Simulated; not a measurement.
Cost and result by functional for the adsorption energy of NH2 on the 1x1 (111) surface of rock-salt TiN (cut with top plane N), one in a 2x2 cell, started at the site 'hollow Ti', in the program (plane waves, PAW). Single points on the PBE structure, on one kind of machine; costs are rough ratios of the slab run's core time (references not counted) to the cheapest single point. r2SCAN's cost holds its higher cutoff (500 against 420 eV). Differences are taken against r2SCAN for comparison alone: no measured value is at hand, so the table doesn't rank accuracy.

Host crystal: rock-salt TiN, a metal or without a clear band gap (PBE).

Slab: 31 atoms, 6.9 Å thick at the start under the adsorbate (thin: gaps and levels are the slab's own); k 5x5x1, smearing 0.1 eV, dipole-corrected; 12 atoms held, the rest relaxed; no symmetry held; no spin, no spin-orbit, no U, no dispersion correction. At the end it is bonded to N + Ti. In PBE it is, or lies within 0.03 eV of, the lowest of the starts that converged. These notes are the PBE run's. Adsorption energies are against NH3(g) − ½ H2(g). A negative adsorption energy means that the adsorbate is more stable on the surface than in its reference.

```json
[
 {"functional": "RPBE", "relative cost": "1", "adsorption energy (eV)": "0.89", "less r2SCAN (eV)": "0.26"},
 {"functional": "r2SCAN", "relative cost": "2", "adsorption energy (eV)": "0.63", "less r2SCAN (eV)": "0.00"},
 {"functional": "PBE (the relaxed run's value)", "relative cost": "–", "adsorption energy (eV)": "0.58", "less r2SCAN (eV)": "-0.05"}
]
```

The values span 0.31 eV, while the single points' costs differ by a factor of roughly 2. Differences are of unrounded values.

The program is a first-principles code.
